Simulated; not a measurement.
AlAs (R3m), PBE with spin-orbit coupling, rigid bands: Condition of this run: biaxial stress in (111) of 2.4 GPa (compression positive) (the target of the relaxation). band gap 1.24 eV, N_c = 1.75e19 cm⁻³ and N_v = 9.52e18 cm⁻³ at 300 K, conductivity masses of 0.329 mₑ (electrons) and 0.473 mₑ (holes). Take k_BT = 0.02585 eV.

Q: A film of it is 5 nm thick. Estimate the confinement energies in an infinite well.

A: ħ²π²/(2m t²) = 0.376 eV·nm²/(m/mₑ × t²) gives 45.7 meV for electrons and 31.8 meV for holes, so the gap would widen to about 1.32 eV. Finite barriers and nonparabolic bands lower this, and with several valleys or bands the heaviest mass along the normal sets the lowest level, not this average.

Q: What built-in voltage has an abrupt junction with N_A = 1e17 and N_D = 1e17 cm⁻³, all dopants ionised?

A: V_bi = E_g/e − (k_BT/e) ln(N_c N_v/(N_A N_D)) = 1.24 − 0.02585 × 9.72 = 0.99 V. It follows the computed gap one for one.

Q: What thermal injection velocity √(2k_BT/πm) limits a ballistic channel?

A: 9.38e6 cm/s for electrons and 7.82e6 cm/s for holes, a ratio of √(m_h/m_e) = 1.20, for dilute carriers.

Rigid, parabolic bands with the computed gap; masses take one relaxation time for all states. Geometry: cell and atoms relaxed with PBEsol.
